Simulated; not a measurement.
**By hand: formation energy of Cu3Sb (P6/mmm) from the elements**

We look at the formation energy of Cu3Sb (P6/mmm) from the elements. Reaction: Sb (R-3m) + 3 Cu (fcc) → Cu3Sb (P6/mmm). Negative: the products are lower in energy. The value is per atom of the solid.

Cu3Sb (P6/mmm), 4 atoms in the cell; this is a structure built by hand that this text hasn't matched to a measured one; spin state with PBE: run without spin. Conventional cell: a = b = 4.4674 Å, c = 4.8591 Å, α = β = 90.00°, γ = 120.00°.

The program with PAW potentials; structures come from PBE+D3(BJ) relaxations, nuclei static, no net charge. The program runs with its default PAW set. Other levels take these structures. The lattices are those relaxed with PBE+D3(BJ), so at other levels the solids can be strained, which adds to the spread. Spin-orbit coupling is left out.

Total energies of the cells in eV, at zero smearing width. They compare only within one column; the weights balance every element.

| cell | atoms | weight | PBE+D3(BJ) | PBEsol |
|---|---|---|---|---|
| Cu3Sb (P6/mmm) | 4 | +2 | -26359.84251 | -26172.32294 |
| Sb (R-3m) | 2 | −1 | -12969.90801 | -12816.17335 |
| Cu (fcc) | 1 | −6 | -6625.76761 | -6588.77340 |

PBE+D3(BJ): 2 × (-26359.84251) − (-12969.90801) − 6 × (-6625.76761) = 4.829 eV; dividing by 8 atoms gives 0.60 eV/atom.

PBEsol: 2 × (-26172.32294) − (-12816.17335) − 6 × (-6588.77340) = 4.168 eV; dividing by 8 atoms gives 0.52 eV/atom.

What follows from the PBE+D3(BJ) value: A formula unit of Cu3Sb has 4 atoms, so it forms with 0.6036 × 4 = 2.414 eV, or 232.9 kJ/mol at 96.485 kJ/mol per eV.
